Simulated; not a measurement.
System: cubic perovskite BaLiF3. Method: PBEsol-D3(BJ) (plane waves, PAW).

Run with plane-wave cutoff 520 eV, 8×8×8 k mesh, Fermi–Dirac smearing 0.01 eV, scalar-relativistic PAW data made under PBE.

Cell (relaxed at this level):

```cif
data_BaF3Li
_chemical_formula_sum 'Ba1 Li1 F3'
_space_group_name_H-M_alt 'P 1'
_space_group_IT_number 1
_cell_length_a 3.92048
_cell_length_b 3.92048
_cell_length_c 3.92048
_cell_angle_alpha 90.000
_cell_angle_beta 90.000
_cell_angle_gamma 90.000
loop_
_space_group_symop_operation_xyz
  'x, y, z'
loop_
_atom_site_label
_atom_site_type_symbol
_atom_site_fract_x
_atom_site_fract_y
_atom_site_fract_z
_atom_site_occupancy
Ba1 Ba 0.00000 0.00000 0.00000 1
Li1 Li 0.50000 0.50000 0.50000 1
F1 F 0.50000 0.00000 0.50000 1
F2 F 0.00000 0.50000 0.50000 1
F3 F 0.50000 0.50000 0.00000 1
```

**Question.** Give the computed bulk modulus B0, band gap and pressure derivative B′ of the bulk modulus.

**Answer.** 
- bulk modulus B0: 84.6 GPa
- band gap: 6.65 eV
- pressure derivative B′ of the bulk modulus: 4.8

Note: the relaxation could not lower the start's symmetry, so the cell can be a saddle point above a distorted one.

Spin–orbit coupling is not included.

Computed values are for the static lattice.

Cost on a shared machine: about 30 core-seconds (a rough figure).
